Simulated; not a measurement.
SnO₂ under load (space group P4_2/mnm), PBE, rigid bands run with an electronic-structure code. Condition of this run: hydrostatic pressure of -4 GPa (compression positive) (the target of the relaxation). Band gap 0.80 eV, N_c = 1.89e18 cm⁻³ and N_v = 4.84e19 cm⁻³ at 300 K, conductivity masses along x (a = (4.81, 0.00, 0.00) Å; b = (0.00, 4.81, 0.00) Å; c = (0.00, 0.00, 3.22) Å) of 0.191 mₑ (electrons) and 1.46 mₑ (holes). Take k_BT = 0.02585 eV.

Q: Find the intrinsic carrier density and the intrinsic Fermi level.

A: n_i = √(N_c N_v) exp(−E_g/2k_BT) = 9.56e18 × exp(−15.47) = 1.8e12 cm⁻³. The level lies (k_BT/2) ln(N_v/N_c) = 42 meV from mid-gap (positive towards the conduction band). Each 0.1 eV added to the gap lowers n_i by a factor of 6.9.

Q: What thermal injection velocity √(2k_BT/πm) limits a ballistic channel along the direction named?

A: 1.23e7 cm/s for electrons and 4.45e6 cm/s for holes, a ratio of √(m_h/m_e) = 2.76, for dilute carriers.

Q: A film of it is 5 nm thick, with its normal along the direction named. Estimate the confinement energies in an infinite well.

A: ħ²π²/(2m t²) = 0.376 eV·nm²/(m/mₑ × t²) gives 78.7 meV for electrons and 10.3 meV for holes, so the gap would widen to about 0.89 eV. Finite barriers and nonparabolic bands lower this, and with several valleys or bands the heaviest mass along the normal sets the lowest level, not this average.

Rigid bands with the computed gap, which PBE puts far below the measured one in SnO₂, so the real intrinsic density is many orders of magnitude lower; masses take one relaxation time for all states. Spin-orbit coupling is left out; where it splits the top of the valence band, N_v and the p-type Seebeck coefficient come out somewhat high without it. Geometry: cell and atoms relaxed with PBEsol.
